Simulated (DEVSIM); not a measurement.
System: W/Ta2O5/p-In0.53Ga0.47As capacitor, at 300 K.

Layer 1 from the left is Ta2O5, thickness (nm) 6.20. Layer 2 from the left is In0.53Ga0.47As, thickness (nm) 16000, Na (cm⁻³) 1.2e15.

Metal gate on the left, work function 4.6 eV. Fixed charge at the semiconductor interface 4.8e12 cm⁻² (in units of +e); interface traps 5.6e10 cm⁻² eV⁻¹, uniform in energy, neutral level at 0.7 of the gap above the valence band.

This is a model device: material constants are rounded textbook-type values typed into the input, and sizes, dopings and lifetimes were drawn at random. Values at 300 K.

Ta2O5: gap (eV) 4.4, affinity (eV) 3.3, permittivity 24. In0.53Ga0.47As: gap (eV) 0.74, affinity (eV) 4.51, permittivity 13.9, Nc (cm⁻³) 2.1e17, Nv (cm⁻³) 7.7e18.

Simulated with DEVSIM: 1D Poisson equation in equilibrium, Boltzmann statistics, complete ionisation; no quantum confinement or tunnelling. Metal contacts follow the ideal Schottky-Mott rule: no Fermi-level pinning, no interface dipoles.

What does the simulation give for the flat-band voltage, the minimum of the low-frequency capacitance, the threshold voltage (band bending 2φF)?

flat-band voltage -0.65 V; minimum of the low-frequency capacitance 0.0304 μF/cm²; threshold voltage (band bending 2φF) -0.26 V.
